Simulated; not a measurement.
A bare TaN wire along [100], square section, 18 atoms a period, relaxed period 4.119 Å, atoms relaxed at each strain.

| strain | energy (meV a period) | axial force (nN) |
|---|---|---|
| -0.015 | +120.1 | -6.34 |
| +0.015 | +111.0 | +5.61 |

Calculation: PBE (plane waves to 420 eV, PAW). Mesh 1×1×14. No spin polarisation, so a magnetic state wasn't tested. Periodic along z alone, with about 10 Å of vacuum beside it. An idealised model, cut from rock-salt TaN, not the hexagonal ground state. Symmetry and one short period hold its shape; lower forms weren't sought. Values not marked SOC lack spin–orbit coupling. Buckling under compression is shut out by symmetry and the short period. Energies are free energies at a Fermi–Dirac width of 0.05 eV, from the unstrained cell.

Largest distance between nuclei across the axis 6.3 Å.

Work out the axial stiffness dF/dε in two ways, and what it means for a modulus.

From the forces: (+5.61 − (-6.34))/0.030 = 398 nN. From the energies: (E₊ + E₋)/(ε² c) = 0.2311 eV/(0.015² × 4.119 Å) = 249.4 eV/Å = 400 nN. The two agree to within 1 %. A modulus needs an area, which is a convention at this size: a disc as wide as the nuclei (6.3 Å) gives 1277 GPa, one 2.5 Å wider 654 GPa.
